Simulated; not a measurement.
Start of a relaxation of (GaSb)9/(InAs)7 zinc blende (110) superlattice on GaSb (the substrate's cell is 0.3 % off cubic on its mesh, so the two in-plane strains differ):

```yaml
crystal:
  lattice:
    - [4.39963, 0.00000, 0.00000]
    - [0.00000, 6.20110, 0.00000]
    - [0.00000, 0.00000, 35.07078]
  atoms:
    - { symbol: Ga, position: [0.00000, 0.00000, 0.00000] }
    - { symbol: Sb, position: [0.50000, 0.25000, 0.00000] }
    - { symbol: Ga, position: [0.50000, 0.50000, 0.06272] }
    - { symbol: Sb, position: [0.00000, 0.75000, 0.06272] }
    - { symbol: Ga, position: [0.00000, 0.00000, 0.12545] }
    - { symbol: Sb, position: [0.50000, 0.25000, 0.12545] }
    - { symbol: Ga, position: [0.50000, 0.50000, 0.18818] }
    - { symbol: Sb, position: [0.00000, 0.75000, 0.18818] }
    - { symbol: Ga, position: [0.00000, 0.00000, 0.25090] }
    - { symbol: Sb, position: [0.50000, 0.25000, 0.25090] }
    - { symbol: Ga, position: [0.50000, 0.50000, 0.31363] }
    - { symbol: Sb, position: [0.00000, 0.75000, 0.31363] }
    - { symbol: Ga, position: [0.00000, 0.00000, 0.37635] }
    - { symbol: Sb, position: [0.50000, 0.25000, 0.37635] }
    - { symbol: Ga, position: [0.50000, 0.50000, 0.43908] }
    - { symbol: Sb, position: [0.00000, 0.75000, 0.43908] }
    - { symbol: Ga, position: [0.00000, 0.00000, 0.50180] }
    - { symbol: Sb, position: [0.50000, 0.25000, 0.50180] }
    - { symbol: In, position: [0.50000, 0.50000, 0.56427] }
    - { symbol: As, position: [0.00000, 0.75000, 0.56427] }
    - { symbol: In, position: [0.00000, 0.00000, 0.62648] }
    - { symbol: As, position: [0.50000, 0.25000, 0.62648] }
    - { symbol: In, position: [0.50000, 0.50000, 0.68869] }
    - { symbol: As, position: [0.00000, 0.75000, 0.68869] }
    - { symbol: In, position: [0.00000, 0.00000, 0.75090] }
    - { symbol: As, position: [0.50000, 0.25000, 0.75090] }
    - { symbol: In, position: [0.50000, 0.50000, 0.81311] }
    - { symbol: As, position: [0.00000, 0.75000, 0.81311] }
    - { symbol: In, position: [0.00000, 0.00000, 0.87532] }
    - { symbol: As, position: [0.50000, 0.25000, 0.87532] }
    - { symbol: In, position: [0.50000, 0.50000, 0.93753] }
    - { symbol: As, position: [0.00000, 0.75000, 0.93753] }
```

Level of theory: PBE (plane waves to 420 eV, PAW). Spin–orbit coupling is left out. Its k-point mesh 7×5×1, Fermi–Dirac width 0.01 eV.

Held fixed: cell quantities a, b, angles; free forces relaxed under 0.02 eV/Å.

Question: What does it relax into, and how much energy is released?

Answer: The energy falls by 0.361 eV, and the end has space group Pmm2, which the start had and the run cannot lower.

```yaml
crystal:
  lattice:
    - [4.39963, 0.00000, 0.00000]
    - [0.00000, 6.20110, 0.00000]
    - [0.00000, 0.00000, 35.05716]
  atoms:
    - { symbol: Ga, position: [0.00000, 0.98472, 0.99890] }
    - { symbol: Sb, position: [0.50000, 0.23412, 0.00098] }
    - { symbol: Ga, position: [0.50000, 0.48293, 0.06330] }
    - { symbol: Sb, position: [0.00000, 0.73348, 0.06202] }
    - { symbol: Ga, position: [0.00000, 0.98294, 0.12496] }
    - { symbol: Sb, position: [0.50000, 0.23343, 0.12578] }
    - { symbol: Ga, position: [0.50000, 0.48317, 0.18830] }
    - { symbol: Sb, position: [0.00000, 0.73378, 0.18799] }
    - { symbol: Ga, position: [0.00000, 0.98302, 0.25090] }
    - { symbol: Sb, position: [0.50000, 0.23364, 0.25090] }
    - { symbol: Ga, position: [0.50000, 0.48317, 0.31350] }
    - { symbol: Sb, position: [0.00000, 0.73378, 0.31381] }
    - { symbol: Ga, position: [0.00000, 0.98294, 0.37684] }
    - { symbol: Sb, position: [0.50000, 0.23343, 0.37602] }
    - { symbol: Ga, position: [0.50000, 0.48293, 0.43850] }
    - { symbol: Sb, position: [0.00000, 0.73348, 0.43978] }
    - { symbol: Ga, position: [0.00000, 0.98472, 0.50290] }
    - { symbol: Sb, position: [0.50000, 0.23412, 0.50082] }
    - { symbol: In, position: [0.50000, 0.52012, 0.56487] }
    - { symbol: As, position: [0.00000, 0.76952, 0.56318] }
    - { symbol: In, position: [0.00000, 0.02272, 0.62581] }
    - { symbol: As, position: [0.50000, 0.27092, 0.62698] }
    - { symbol: In, position: [0.50000, 0.52239, 0.68899] }
    - { symbol: As, position: [0.00000, 0.77134, 0.68832] }
    - { symbol: In, position: [0.00000, 0.02179, 0.75090] }
    - { symbol: As, position: [0.50000, 0.27039, 0.75090] }
    - { symbol: In, position: [0.50000, 0.52239, 0.81281] }
    - { symbol: As, position: [0.00000, 0.77134, 0.81348] }
    - { symbol: In, position: [0.00000, 0.02272, 0.87599] }
    - { symbol: As, position: [0.50000, 0.27092, 0.87482] }
    - { symbol: In, position: [0.50000, 0.52012, 0.93693] }
    - { symbol: As, position: [0.00000, 0.76952, 0.93862] }
```
